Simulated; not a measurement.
Output of an unnamed-code run (abridged):

```
WARN basis.ecutwfc = 420 eV, the default
WARN dft: RAYON_NUM_THREADS=1 ignored (pool sized by the plan → 1); use --threads N
Pseudopotentials: kind: paw
Pseudopotential: Zn, paw, valence charge 12
Pseudopotential: Cu, paw, valence charge 19
Crystal: 2 atoms, lattice volume = 25.190 Å³
Basis set: ecut = 420 eV, 461 PW (Γ), exchange–correlation on 40×40×40 points (8 copies of the dense FFT grid, shifted against one another)
Bands: 20, of which v1, the nominal top of the filled ones, is band 16 counted from 1 (15 counted from 0)
Symmetry: 48 space group operations
Space group: Pm-3m (ITA 221), of the structure as read, at distance tolerance 2.9e-5 Å
k-points: 35 of 729
Initial density: superposition of atomic densities (chi_scale 0.1, normalization cell, long waves kept (reshape's long-wave potential 0.00 eV rms))
Initial wavefunctions: pseudopotential atomic-orbital guess
Eigensolver: davidson
Functional: x = pbe(κ = 0.804, μ = 0.2195149727645171), c = pbe(β = 0.06672455060314922)
SCF iter   1: F=—  HF=-9946.276832 eV  |F-HF|=—  |Δ(HF+E_count)|=         —  Δρ=2.88e-1  dr2=1.40e1  ethr=3.10e-3  ⟨swp⟩=5.0  Hψ=3336  notcnv=0
all-band conjugate gradients solve this SCF's bands
preconditioner: auto → none
SCF iter   2: F=—  HF=-9945.010384 eV  |F-HF|=—  |Δ(HF+E_count)|=    1.27e0  S|Δr|=    0.00e0  Δρ=1.53e-1  dr2=4.38e0  ethr=3.10e-3  ⟨swp⟩=2.0  Hψ=1311  notcnv=0  defer=16
SCF iter   3: F=—  HF=-9944.452400 eV  |F-HF|=—  |Δ(HF+E_count)|=   5.58e-1  S|Δr|=    0.00e0  Δρ=5.22e-2  dr2=4.63e-1  ethr=3.10e-3  ⟨swp⟩=2.1  Hψ=1060  notcnv=0  defer=16
SCF iter   4: F=—  HF=-9944.374422 eV  |F-HF|=—  |Δ(HF+E_count)|=   7.80e-2  S|Δr|=    0.00e0  Δρ=1.13e-2  dr2=2.51e-2  ethr=1.49e-3  ⟨swp⟩=2.2  Hψ=1168  notcnv=0  defer=17
SCF iter   5: F=—  HF=-9944.370090 eV  |F-HF|=—  |Δ(HF+E_count)|=   4.33e-3  S|Δr|=    0.00e0  Δρ=3.88e-3  dr2=2.52e-3  ethr=8.09e-5  ⟨swp⟩=2.1  Hψ=1032  notcnv=0  defer=17
SCF iter   6: F=—  HF=-9944.370482 eV  |F-HF|=—  |Δ(HF+E_count)|=   3.92e-4  S|Δr|=    0.00e0  Δρ=2.60e-3  dr2=1.19e-3  ethr=8.13e-6  ⟨swp⟩=2.5  Hψ=1352  notcnv=0  defer=16
SCF iter   7: F=—  HF=-9944.370305 eV  |F-HF|=—  |Δ(HF+E_count)|=   1.77e-4  S|Δr|=    0.00e0  Δρ=9.03e-4  dr2=1.46e-4  ethr=3.83e-6  ⟨swp⟩=1.1  Hψ=690  notcnv=0  defer=16
SCF iter   8: F=—  HF=-9944.370280 eV  |F-HF|=—  |Δ(HF+E_count)|=   2.47e-5  S|Δr|=    0.00e0  Δρ=5.28e-5  dr2=5.08e-7  ethr=4.70e-7  ⟨swp⟩=2.0  Hψ=779  notcnv=0  defer=16
SCF iter   9: F=—  HF=-9944.370281 eV  |F-HF|=—  |Δ(HF+E_count)|=   1.37e-6  S|Δr|=    0.00e0  Δρ=7.61e-6  dr2=1.01e-8  ethr=3.23e-10  ⟨swp⟩=7.7  Hψ=3208  notcnv=0
SCF iter  10: F=-9944.370281 eV  HF=-9944.370281 eV  |F-HF|=8.02e-10  |Δ(HF+E_count)|=   1.09e-9  S|Δr|=    0.00e0  Δρ=2.14e-6  dr2=8.58e-10  ethr=3.25e-11  ⟨swp⟩=2.0  Hψ=1887  notcnv=0
the last iteration of the SCF fills more bands at one k-point than at another …
SCF 1 converged in 10 iterations: F = -9944.370281 eV  dr2 = 8.58e-10
SCF converged after 10 iterations
Stability not checked (fill_not_monotonic)
Free energy (F): -9944.370281 eV
Harris-Foulkes:  -9944.370281 eV  (|F-HF|=8.02e-10)
Internal energy: -9944.371744 eV  (E = F + TS)
E sigma→0 (E₀):  -9944.370647 eV
Entropy (-TS):   0.001463 eV (0.731 meV/atom)
Fermi energy:    14.627756 eV
--- Per-component energies (eV) ---
  E_band       = -317.857050
  E_kinetic    = 410.308223
  E_local      = -6434.712370  (includes V_loc(G=0)·N_el)
  E_nonlocal   = 1706.791349
  E_hartree    = 2649.816745
  E_xc         = -148.372358
  E_vxc        = -141.426924  (∫ρ·V_xc dr)
  E_paw        = -3710.879764  (= ΣΔE_a)
  E_vpaw       = -1158.449575  (= ΣTr[D̂ρ^β])
  E_aug_tail   = 0.000831  (compensation charges beyond the density's cutoff)
  E_ewald      = -4417.324400
  E_smearing   = 0.001463  (= −TS)
  E_closure    = -0.000000  (closes the sum)
  Σ components = -9944.370281   (vs F -9944.370281, Δ=0.00e0)
--- Forces (eV/Å), atoms counted from 1 ---
  atom   1  Zn     0.00000000    -0.00000000    -0.00000000
  atom   2  Cu    -0.00000000    -0.00000000     0.00000000
  max |Σ_I F_I| component: 3.64e-29 eV/Å
--- Stress (GPa, compression-positive) ---
        4.256806       0.000000       0.000000
        0.000000       4.256806       0.000000
        0.000000       0.000000       4.256806
  P = ⅓ Tr σ = 4.2568 GPa (42.568 kbar)
  The stress holds the Pulay correction. Without it, at fixed plane waves, as pw.x and ABINIT print it: P = 4.1033 GPa
--- Band table (eV; the first three rows and the last of 35) ---
  k-point 0: bands = ["-98.4813", "-55.8503", "-55.8503", "-55.8503", "4.0638", "6.6743", "6.6743", "7.3967", "7.3967", "7.3967", "10.9504", "10.9504", "11.8216", "11.8216", "11.8216", "20.7760", "20.7760", "20.7760", "25.8611", "25.8611"]
  k-point 1: bands = ["-98.4813", "-55.8516", "-55.8503", "-55.8503", "4.2893", "6.7011", "6.7231", "7.3769", "7.3769", "7.4069", "10.9357", "10.9697", "11.7450", "11.7450", "11.8121", "18.9711", "21.1205", "21.1205", "25.9778", "26.5319"]
  k-point 2: bands = ["-98.4811", "-55.8548", "-55.8500", "-55.8500", "4.9448", "6.7705", "6.8623", "7.3271", "7.3271", "7.4331", "10.8971", "10.9806", "11.5638", "11.5638", "11.7879", "16.1659", "22.1007", "22.1007", "26.3355", "26.9269"]
  k-point 34: bands = ["-98.4797", "-55.8589", "-55.8589", "-55.8589", "6.7861", "6.8156", "6.8156", "7.6659", "7.6659", "10.1212", "10.2754", "10.2754", "12.0350", "12.0350", "16.4271", "18.0931", "18.0931", "18.5153", "20.2134", "20.2134"]
```

The structure:

```
CELL_PARAMETERS angstrom
      2.93141     0.00000     0.00000
      0.00000     2.93141     0.00000
      0.00000     0.00000     2.93141
ATOMIC_POSITIONS crystal
  Zn 0.50000 0.50000 0.50000
  Cu 0.00000 0.00000 0.00000
```

**Question.** Reconstruct the input of this run.

**Answer.** Other spellings and defaults could give the same log, and not every line can be read from it. The input that was run (DFT, PBE, plane waves, PAW files):

Unnamed-code input:
```yaml
# CuZn
crystal:
  lattice:
    - [2.931415, 0.000000, 0.000000]
    - [0.000000, 2.931415, 0.000000]
    - [0.000000, 0.000000, 2.931415]
  atoms:
    - { symbol: Zn, position: [0.500000, 0.500000, 0.500000] }
    - { symbol: Cu, position: [0.000000, 0.000000, 0.000000] }
kpoints:
  mp_grid: { grid: [9, 9, 9] }
hamiltonian:
  xc: pbe
  pseudopotentials: { paw: { folder: ./paw }, kind: paw }
scf:
  occupations: { method: methfessel_paxton, width: 0.01 Ry }
output:
  forces: true
  eigenvalues: true
  stress: true
```

The starting cell has typed, rounded lattice constants, without a prior relaxation at this level. Its lattice was rescaled by a random factor within 2.5 % of one. Spin polarisation is off. With a pressure of about 4 GPa the cell is away from its equilibrium volume at this level. The unnamed code's pressure includes its estimate of the finite-basis (Pulay) stress.

The unnamed code is a first-principles code.
